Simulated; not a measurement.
Structure of molten In$_{24}$Sb$_{8}$Te$_{16}$ (periodic cell): The frame is taken from the liquid, at a set temperature of 1150 K (mean kinetic temperature of the stretch 1073 K), run with the CHGNet potential and a short-range wall. The volume is set by the preparation, not predicted. It is a model cell: composition and starting density were chosen by hand, and all elements were melted together. Levels lie close to the Fermi energy in this frame, and no moments were tried. The stretch lasted under a few ps.

```
In3SbTe2
1.0
   11.49775     0.00000     0.00000
    0.00000    11.49775     0.00000
    0.00000     0.00000    11.49775
In Sb Te
24 8 16
Cartesian
  4.37231   7.51739  11.09606
 10.41762  10.38032   0.38214
  8.40399   5.67806   0.48170
  7.76317   7.18568   6.67636
 11.07551   4.59313   2.84875
  3.01397   9.18446   1.91451
  4.49710   3.10394   0.55262
  1.22337   0.59284   8.56784
 11.12029   5.31348  10.92877
  0.12968   4.82068   6.42154
  4.25997   0.05760   2.49303
  1.54741   7.99616   4.78218
  6.85874   8.19439   3.09495
  7.76420  10.12967   5.46784
  0.01533   1.32573   1.27055
  5.76159   5.71282   2.49517
  7.80066   2.26764   8.67727
  3.19485   4.79074   5.69587
  6.95426   0.90832   3.25884
  4.43889   4.26518   8.28343
  1.27496   9.78178   7.30890
 10.52271   2.63615   4.57185
  5.42704   0.55446  10.78985
  7.52854   8.35855   9.79014
  2.02203   6.97866   8.10321
  2.35525  11.35793  10.92523
  9.21346   6.38296   9.04365
  6.17851  11.44373   8.30738
  7.95576   3.10376   1.63077
  4.94800   3.33326   3.73840
  6.26737   4.42223  10.26503
  4.87264   6.97795   7.15147
  2.71819   6.23776   1.96433
  7.14239   4.86021   4.99640
  1.60427   2.07864   6.19409
  2.42278   2.43888   2.30837
  9.96584   1.98936  10.42169
  9.32270  10.79103   3.45434
  5.94630   2.52919   6.42762
  5.06230   9.63943   4.69591
  1.80927   4.01777   9.76720
  0.24860   8.86428   9.60987
 10.24044   7.20771   5.15057
  6.95996   9.93834   0.65039
 10.18015   7.55202   1.66215
  1.19980  10.66509   4.12881
  4.19667   9.50458   9.14525
  9.60852   0.29680   7.59514
```

These are PBE-D3(BJ), scalar-relativistic without spin-orbit coupling, PAW (unnamed code default set, large-core Te) (plane waves to 420 eV) values and carry that method's errors. Sampling: one k-point at (1/4, 1/4, 1/4); Fermi-Dirac width 0.1 eV; no spin polarisation. One k-point is coarse where levels lie close to the Fermi energy, as here: forces can move by some tenths of an eV/Å on a denser mesh.

### Question
What static pressure (without the ions' kinetic part) does the frame have on this sampling and cutoff?

### Answer
2.19 GPa

### Question
List the forces that the calculation returns.

### Answer

```csv
atom,Fx,Fy,Fz
In1,0.43,-1.18,0.47
In2,-0.49,-0.70,-0.17
In3,-0.67,0.25,0.11
In4,0.00,0.59,-0.11
In5,0.34,1.42,-1.26
In6,-0.55,-0.64,-0.04
In7,0.13,0.16,-0.59
In8,-0.67,1.79,-0.23
In9,0.51,-0.05,0.35
In10,-0.04,0.49,0.62
In11,0.21,0.57,0.13
In12,0.35,-1.10,0.25
In13,1.08,0.10,-0.40
In14,-0.11,-0.54,2.13
In15,-0.18,0.18,0.66
In16,-0.20,0.22,-1.06
In17,0.03,0.96,0.25
In18,-0.39,0.36,-0.64
In19,0.00,0.09,-0.02
In20,-0.68,0.08,-0.07
In21,0.82,-0.51,-2.23
In22,-0.83,-1.85,0.92
In23,-0.51,0.58,1.51
In24,-0.97,0.90,0.05
Sb25,0.13,-0.51,-0.40
Sb26,0.27,-0.49,0.77
Sb27,0.81,-0.78,-0.52
Sb28,0.28,-0.67,-1.99
Sb29,0.66,0.00,-0.50
Sb30,-0.72,-0.24,-0.17
Sb31,0.82,0.19,0.62
Sb32,-0.34,0.08,-0.11
Te33,-0.34,0.28,0.32
Te34,1.31,0.17,0.13
Te35,0.32,0.18,-0.30
Te36,-0.29,0.12,0.67
Te37,0.09,0.44,0.61
Te38,1.24,0.47,-0.99
Te39,-0.03,-1.23,0.61
Te40,-1.24,0.08,0.51
Te41,0.83,-0.16,-0.23
Te42,-1.32,-0.86,2.25
Te43,-0.03,-0.05,-0.06
Te44,0.19,0.32,0.16
Te45,0.03,0.03,0.21
Te46,0.14,0.52,-0.58
Te47,-0.76,0.44,-1.15
Te48,0.32,-0.51,-0.47
```
(forces in eV/Å)
